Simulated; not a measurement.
A self-consistent single point of NiPt (P4mm, 2 atoms in the cell) with the unnamed code.

Method: PBEsol, default PAW files made with PBE (plane waves; the unnamed code).

The change in words: lattice scaled by 0.98; kpoints.mp_grid.grid: 12 12 9 → 9 9 7; scf.occupations.width: 0.1 eV → 0.05 eV. Reference geometry:
```xyz
2
Lattice="2.6964 0.0000 0.0000 0.0000 2.6964 0.0000 0.0000 0.0000 3.5604" Properties=species:S:1:pos:R:3 pbc="T T T"
Ni     1.3482     1.3482     1.8302
Pt     0.0000     0.0000     0.0000
```
Moments meant for the start (each program seeds them in its own way; μB, in the order of the atoms Ni Pt): 2.0 1.0.

Reference input (self-consistent single point, DFT, PBEsol, plane waves, default PAW files made with PBE): basis.ecutwfc = 420 eV; kpoints.mp_grid.grid = 12 12 9; hamiltonian.xc = pbesol; hamiltonian.pseudopotentials = {kind: paw} (the program's default PAW files); magnetization.spin_polarized = true; scf.occupations.method = fermi_dirac; scf.occupations.width = 0.1 eV. This run's input differs from it in these lines:

Unnamed-code input:
```diff
@@ -2,5 +2,5 @@
   lattice:
-    - [2.69639000, 0.00000000, 0.00000000]
-    - [0.00000000, 2.69639000, 0.00000000]
-    - [0.00000000, 0.00000000, 3.56042800]
+    - [2.64246200, 0.00000000, 0.00000000]
+    - [0.00000000, 2.64246200, 0.00000000]
+    - [0.00000000, 0.00000000, 3.48921900]
   atoms:
@@ -11,3 +11,3 @@
 kpoints:
-  mp_grid: { grid: [12, 12, 9] }
+  mp_grid: { grid: [9, 9, 7] }
 hamiltonian:
@@ -18,3 +18,3 @@
 scf:
-  occupations: { method: fermi_dirac, width: 0.1 }
+  occupations: { method: fermi_dirac, width: 0.05 }
 output:
```

Output (repeated stretches shortened):

```
SCF iter   1: F=—  HF=-18188.213764 eV  |F-HF|=—  |Δ(HF+E_count)|=         —  Δρ=1.04e-1 (↑1.04e-1 ↓7.90e-2)  dr2=2.29e0  dr2_m=1.44e0  M=1.392 μB ∫|m|=1.421 μB  β_m=0.30  ethr=3.10e-3  ⟨swp⟩=5.4  Hψ=11119  notcnv=0
Mixer restart at iter 1: flushing history
all-band conjugate gradients solve this SCF's bands
preconditioner: auto → none
   [... lines left out ...]
SCF iter  13: F=—  HF=-18188.920001 eV  |F-HF|=—  |Δ(HF+E_count)|=   1.39e-8  Δρ=4.52e-6 (↑3.15e-6 ↓4.52e-6)  dr2=1.33e-8  dr2_m=1.50e-9  M=0.613 μB ∫|m|=0.666 μB  β_m=0.89  ethr=5.65e-11  ⟨swp⟩=6.8  Hψ=11013  notcnv=0
SCF iter  14: F=-18188.920001 eV  HF=-18188.920001 eV  |F-HF|=8.99e-10  |Δ(HF+E_count)|=   2.04e-9  Δρ=1.10e-6 (↑1.07e-6 ↓1.10e-6)  dr2=9.86e-10  dr2_m=3.72e-12  M=0.613 μB ∫|m|=0.666 μB  ethr=3.70e-11  ⟨swp⟩=3.0  Hψ=6602  notcnv=0
SCF 1 converged in 14 iterations: F = -18188.920001 eV  dr2 = 9.86e-10
Magnetization: 0.6132 μB (18.3066 up, 17.6934 down)
Absolute magnetization: 0.6666 μB (∫|ρ↑−ρ↓|, with the PAW one-centre terms)
Spin contamination: 0.0038 ħ² per cell (⟨S²⟩ above its minimum at these occupations)
Per-site moments (μB) at R_I (Å): [(0.4121010249122379, 1.0408084818410615), (0.22102339300129395, 1.0408084818410615)]
Free energy (F): -18188.920001 eV
Internal energy: -18188.896059 eV  (E = F + TS)
E sigma→0 (E₀):  -18188.908030 eV
Entropy (-TS):   -0.023942 eV (-11.971 meV/atom)
Fermi energy:    22.823041 eV
--- Forces (eV/Å), atoms counted from 1 ---
  atom   1  Ni    -0.00000000     0.00000000    -0.67689842
  atom   2  Pt     0.00000000     0.00000000     0.67689607
--- Stress (GPa, compression-positive) ---
       14.127434       0.000000      -0.000000
        0.000000      14.127434       0.000000
        0.000000       0.000000      15.040811
  P = ⅓ Tr σ = 14.4319 GPa (144.319 kbar)
  The stress holds the Pulay correction. Without it, at fixed plane waves, as pw.x and ABINIT print it: P = 14.3606 GPa
```

The run converged in 14 iterations. Against the reference run the free energy rises by 39.6 meV/atom, the pressure goes from -1.74 to 14.43 GPa, the largest force goes from 0.503 to 0.677 eV/Å and the size of the net moment goes from 0.43 to 0.31 μB/atom. The rise in free energy is no measure of the compression alone: with the narrower smearing, the -TS term in it shrinks from -53.3 to -12.0 meV/atom.

The starting cell comes from a database of computed structures (which also holds hypothetical and non-ambient phases and stackings), without a prior relaxation at this level. Its lattice was rescaled by up to half a per cent. One atom was moved a little off its site on purpose. For this run, on top of that: lattice scaled by 0.98. The moments shrank well below their high starting values, to a weakly ferromagnetic state; whether another magnetic state lies lower isn't shown here. With a pressure of about 14 GPa the cell is away from its equilibrium volume at this level. The unnamed code's pressure includes its estimate of the finite-basis (Pulay) stress.
